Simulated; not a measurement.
Cost and result by functional for the surface energy of the (11-20) surface of crystalline InGaZnO4 (ordered Ga and Zn layers) in its 1x1 cell (cut with top plane Ga + In + 4 O + Zn, bottom plane Ga + In + 4 O + Zn), outermost plane spacing 1.68 Å in the ideal cut (in the relaxation 2 In–O bonds formed, and 2 Ga–In pairs of cations drew closer without bonding), in the program (plane waves, PAW). Single points on the PBE structure, on one kind of machine; costs are rough ratios of the slab run's core time (references not counted) to the cheapest single point. r2SCAN's cost holds its higher cutoff (500 against 420 eV). Differences are taken against r2SCAN for comparison alone: no measured value is at hand, so the table doesn't rank accuracy.

Slab: 56 atoms, Ga8In8O32Zn8, 11.7 Å thick at the start; k 5x3x1, smearing 0.025 eV, dipole-corrected; all atoms relaxed; start symmetry kept, larger cells not searched; no spin, no spin-orbit, no U. These notes are the PBE run's.

| functional | relative cost | surface energy (J/m²) | less r2SCAN (J/m²) |
|---|---|---|---|
| RPBE | 1 | 0.78 | -0.46 |
| PBEsol | 1 | 1.11 | -0.12 |
| LDA | 1 | 1.29 | 0.06 |
| r2SCAN | 2 | 1.23 | 0.00 |
| PBE (the relaxed run's value) | – | 0.96 | -0.28 |

The values span 0.52 J/m², while the single points' costs differ by a factor of roughly 2. Differences are of unrounded values.

The program is a code for electronic structure.
